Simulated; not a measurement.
# MnCoGe (space group P6_3/mmc, No. 194; ferromagnetic; a cell from a computed database, its experimental status unchecked)

```
CELL_PARAMETERS angstrom
      4.02032     0.00000     0.00000
     -2.01016     3.48170     0.00000
      0.00000     0.00000     5.01788
ATOMIC_POSITIONS crystal
  Mn 0.00000 0.00000 0.00000
  Mn 0.00000 0.00000 0.50000
  Co 0.33333 0.66667 0.75000
  Co 0.66667 0.33333 0.25000
  Ge 0.66667 0.33333 0.75000
  Ge 0.33333 0.66667 0.25000
```

All numbers come from PBEsol (plane waves to 420 eV, PAW, no spin-orbit coupling). k-mesh 13×13×9 (Γ-centred); smearing 0.05 eV (Fermi–Dirac).

| Quantity | Value |
|---|---|
| Volume per atom | 11.71 Å³ |
| Density | 8.82 g/cm³ |
| Band gap | zero |
| Magnetic state | ferromagnetic |
| Total energy | -4405.300 eV/atom (σ→0; compares only within this code and set-up) |

The magnetic state is the one reached from the starting moments; the real material's order can differ, and small cells can't hold many antiferromagnetic ones. No phonon test of stability was made.

The program is an electronic-structure code.
